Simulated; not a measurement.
# Point defect Cu_Mo in bcc Mo

The numbers are results of PBE, PAW (plane waves to 420 eV), not measurements. Set-up: 54-site cell; 4×4×4 shifted k-points; start: the Mo site; no Hubbard U; finite-size errors of tenths of an eV; the relaxation kept the symmetry of the starting site.

Neighbours after relaxation, in Å: of the Cu atom: Mo 2.76, Mo 2.76, Mo 2.76, Mo 2.76, Mo 2.76, Mo 2.76, Mo 2.76, Mo 2.76 (the shell may go on).

Formation energies E_f are those of the neutral cell. Chemical conditions: host crystal and elements as references (Δμ(Mo) = 0.00 eV, Δμ(Cu) = 0.00 eV; Cu taken from its element, since no compound that bounds it was computed at this level; only phases computed here count, gases as isolated molecules at 0 K). Reference phases: Cu: fcc Cu, Mo: bcc Mo.

```tsv
charge	moment (μB)	point group	largest move off a lattice site (Å)	E_f, host crystal and elements as references (eV)
0	not spin-polarised	Oh	0.04	1.04
```

Point groups are those of the whole cell at tolerances of 0.03 and 0.1 Å ("near" where only the looser one holds); none is given for unsettled states.

All states together cost roughly 8 core-minutes.
